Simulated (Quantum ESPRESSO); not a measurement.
The steps of a band-structure calculation for NbSb₂ (C2/m, 6 atoms in the cell) with Quantum ESPRESSO.

Computed with LDA (PZ), GBRV 1.5 ultrasoft (LDA) pseudopotentials (plane waves; Quantum ESPRESSO 7.5).

Step 1 (scf):

```fortran
&CONTROL
 calculation = 'scf'
 prefix = 'pwscf'
 outdir = './work'
 pseudo_dir = './'
 tprnfor = .true.
 tstress = .true.
/
&SYSTEM
 ibrav = 0
 nat = 6
 ntyp = 2
 ecutwfc = 40
 ecutrho = 320
 occupations = 'smearing'
 smearing = 'marzari-vanderbilt'
 degauss = 0.0073499
/
&ELECTRONS
 conv_thr = 1.0e-11
 mixing_beta = 0.3
/
ATOMIC_SPECIES
Nb    92.9064  nb_lda_v1.uspp.F.UPF
Sb   121.7600  sb_lda_v1.4.uspp.F.UPF
CELL_PARAMETERS {angstrom}
   5.0312020000    -1.7994650000     0.0000000000
   5.0312020000     1.7994650000     0.0000000000
  -4.1177210000     0.0000000000     7.1113650000
ATOMIC_POSITIONS {angstrom}
Nb    5.1975288895    0.0000000000    5.7552276945
Nb    0.7471541105    0.0000000000    1.3561373055
Sb    2.3212654572    0.0000000000    6.3296126456
Sb    3.6234175428    0.0000000000    0.7817523545
Sb   -0.7101096927    0.0000000000    3.8097715714
Sb    6.6547926927    0.0000000000    3.3015934285
K_POINTS {automatic}
3 3 2  0 0 0
```

Step 2 (bands):

```fortran
&CONTROL
 calculation = 'bands'
 prefix = 'pwscf'
 outdir = './work'
 pseudo_dir = './'
 verbosity = 'high'
/
&SYSTEM
 ibrav = 0
 nat = 6
 ntyp = 2
 ecutwfc = 40
 ecutrho = 320
 occupations = 'smearing'
 smearing = 'marzari-vanderbilt'
 degauss = 0.0073499
 nbnd = 52
/
&ELECTRONS
 conv_thr = 1.0e-11
 startingwfc = 'random'
 diago_thr_init = 1.0d-6
 diagonalization = 'cg'
/
ATOMIC_SPECIES
Nb    92.9064  nb_lda_v1.uspp.F.UPF
Sb   121.7600  sb_lda_v1.4.uspp.F.UPF
CELL_PARAMETERS {angstrom}
   5.0312020000    -1.7994650000     0.0000000000
   5.0312020000     1.7994650000     0.0000000000
  -4.1177210000     0.0000000000     7.1113650000
ATOMIC_POSITIONS {angstrom}
Nb    5.1975288895    0.0000000000    5.7552276945
Nb    0.7471541105    0.0000000000    1.3561373055
Sb    2.3212654572    0.0000000000    6.3296126456
Sb    3.6234175428    0.0000000000    0.7817523545
Sb   -0.7101096927    0.0000000000    3.8097715714
Sb    6.6547926927    0.0000000000    3.3015934285
K_POINTS {crystal_b}
11
 -0.50000000  -0.50000000   0.50000000   6  ! X
  0.00000000   0.00000000   0.00000000   4  ! G
  0.00000000   0.00000000  -0.50000000   1  ! Y
 -0.50000000  -0.50000000   0.00000000   7  ! L
  0.00000000   0.00000000   0.00000000   9  ! G
  0.50000000   0.00000000   0.00000000   1  ! Z
  0.00000000  -0.50000000   0.50000000  10  ! N
  0.00000000   0.00000000   0.00000000  10  ! G
  0.50000000   0.00000000  -0.50000000   1  ! M
  0.00000000  -0.50000000   0.00000000   9  ! R
  0.00000000   0.00000000   0.00000000   1  ! G
```

Step 3 (bands.x):

```fortran
&BANDS
 prefix = 'pwscf'
 outdir = './work'
 filband = 'bands.dat'
 lsym = .false.
/
```

Output of bands (abridged):

```
     Atomic positions and unit cell read from directory:
     ./work/pwscf.save/

     Message from routine setup:
     using ibrav=0 with symmetry is DISCOURAGED, use correct ibrav instead
     G-vector sticks info
     --------------------
     sticks:   dense  smooth     PW     G-vecs:    dense   smooth      PW
     Sum        1645     823    239                84009    29679    4669

     bravais-lattice index     =            0
   [... lines left out ...]
     unit-cell volume          =     868.9499 (a.u.)^3
   [... lines left out ...]
     ./work/pwscf.save/charge-density

     Band Structure Calculation
     CG style diagonalization

     ethr =  1.00E-06,  avg # of iterations = 30.5

     End of band structure calculation

          k =-0.5310 0.0000 0.0682 (  3716 PWs)   bands (ev):

   -39.8655 -39.8437 -16.1681 -16.0757 -16.0433 -16.0387 -16.0124 -15.9275
   -14.0969 -14.0509 -13.9371 -13.8677 -13.8514 -13.8477 -13.8295 -13.8089
   -13.7964 -13.7834 -13.7400 -13.7268 -13.6998 -13.6827 -13.6808 -13.6767
   -13.6697 -13.6580 -13.6374 -13.6293   3.5046   3.7581   5.2445   5.2589
     9.3133   9.5132  12.5940  13.0660  13.1732  13.2077  13.5175  13.9368
    14.3482  14.4108  14.8883  15.1926  16.0683  16.6225  16.6381  17.7023
    17.9390  17.9764  18.9186  19.2650

          k =-0.4425 0.0000 0.0568 (  3698 PWs)   bands (ev):

   -39.8655 -39.8436 -16.1680 -16.0758 -16.0436 -16.0380 -16.0126 -15.9274
   -14.0948 -14.0475 -13.9366 -13.8667 -13.8518 -13.8482 -13.8315 -13.8101
   -13.8051 -13.7782 -13.7388 -13.7263 -13.7001 -13.6888 -13.6771 -13.6739
   -13.6696 -13.6581 -13.6387 -13.6289   3.1597   4.1473   4.9843   5.5495
     9.0625   9.8762  12.4132  13.0778  13.1775  13.2023  13.5348  13.8286
    14.2209  14.3837  14.7229  15.2951  16.1137  16.6411  16.7253  17.6959
    17.8228  18.1969  18.9907  19.0855

   [... 57 blocks of this kind left out ...]
```

Output of bands.x (abridged):

```
     Reading xml data from directory:

     ./work/pwscf.save/

     G-vector sticks info
     --------------------
     sticks:   dense  smooth     PW     G-vecs:    dense   smooth      PW
     Sum        1645     823    239                84009    29679    4669

     Reading collected, re-writing distributed wavefunctions
     high-symmetry point: -0.5310 0.0000 0.0682   x coordinate   0.0000
     high-symmetry point:  0.0000 0.0000 0.0000   x coordinate   0.5354
     high-symmetry point:  0.0000 0.0000-0.3757   x coordinate   0.9111
     high-symmetry point: -0.5310 0.0000-0.3075   x coordinate   0.9111
     high-symmetry point:  0.0000 0.0000 0.0000   x coordinate   1.5247
     high-symmetry point:  0.2655-0.7423 0.1537   x coordinate   2.3279
     high-symmetry point: -0.2655-0.7423 0.2220   x coordinate   2.3279
     high-symmetry point:  0.0000 0.0000 0.0000   x coordinate   3.1470
     high-symmetry point:  0.2655-0.7423-0.2220   x coordinate   3.9660
     high-symmetry point: -0.2655-0.7423-0.1537   x coordinate   3.9660
     high-symmetry point:  0.0000 0.0000 0.0000   x coordinate   4.7693

     Plottable bands (eV) written to file bands.dat.gnu
     Bands written to file bands.dat

   JOB DONE.
```

The starting cell comes from a database of computed structures (which also holds hypothetical and non-ambient phases and stackings), without a prior relaxation at this level. Its lattice was rescaled by a random factor within 2.5 % of one. The k-path and its labels follow the triclinic convention, not the one for C2/m: by the crystal's symmetry Z and R are equivalent here, and so are N and M. Spin-orbit coupling is off. Spin polarisation is off.
